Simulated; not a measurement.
The reference is CdF$_{2}$ in the fluorite structure (space group Fm-3m, No. 225; a = 5.3840 Å). Axes: x, y, z lie along the cube axes.

Now apply this change: uniaxial stress, 0.5 GPa tension along z; all other stress components relax to zero.

Levels (PAW): PBEsol (420 eV, spin-orbit coupling left out); r2SCAN (500 eV, no spin-orbit coupling); HSE06 (420 eV, without spin-orbit coupling).

One geometry, relaxed with PBEsol, under each level:

```csv
level,band gap,lowest conduction level above the VBM at special points,electron mass,pressure
PBEsol,2.93 eV,Γ 2.93 eV; N 7.08 eV; S₀ 7.86 eV; S 7.86 eV,0.37 mₑ (at Γ),-0.16 GPa
r2SCAN,3.79 eV,Γ 3.79 eV; N 8.03 eV; S₀ 8.87 eV; S 8.87 eV,0.40 mₑ (at Γ),0.12 GPa
HSE06,?,?,–,–
```

Task: Give the withheld HSE06 results.

Result: 
- HSE06, band gap: 5.21 eV
- HSE06, lowest conduction level above the VBM at special points: Γ 5.21 eV; N 9.53 eV; S₀ 10.41 eV

Single points use the geometry relaxed with PBEsol. Their cutoffs differ, which shifts pressures a little. HSE06 gaps are upper bounds (no full band path). Load acts through the strain it causes; cell and atoms are relaxed under it. Effective masses come from finite differences of ±0.01 Å⁻¹. Stability under load was not tested beyond the relaxation. Labels are those of the standard path for the cell's own space group.
